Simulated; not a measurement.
The parent structure is BAs in the zinc blende structure (space group F-43m, No. 216; a = 4.809 Å). Axes: x, y, z lie along the cube axes.

Method: Kohn–Sham DFT with the PBE functional, run with PAW and 420 eV plane waves, no SOC.

For the base:

```
Property                                     Value
-----------------------------  -------------------
Valence-band top at Γ          0.00, 0.00, 0.00 eV
Smallest direct gap                        3.26 eV
Shortest interatomic distance              2.082 Å
```

Modification: a pure shear with ε_xy = ε_yx = 0.0029; the atoms relax in the strained cell.

Question: How does this affect the valence-band top at Γ, smallest direct gap and shortest interatomic distance?

Answer: The valence-band top at Γ (three highest levels, from the VBM) changes from 0.00, 0.00, 0.00 eV to 0.00, -0.02, -0.04 eV; the smallest direct gap decreases by 0.07 eV (3.26 eV → 3.19 eV); the shortest interatomic distance decreases by 0.0027 Å (2.082 Å → 2.080 Å).

No phonon test of stability was made.
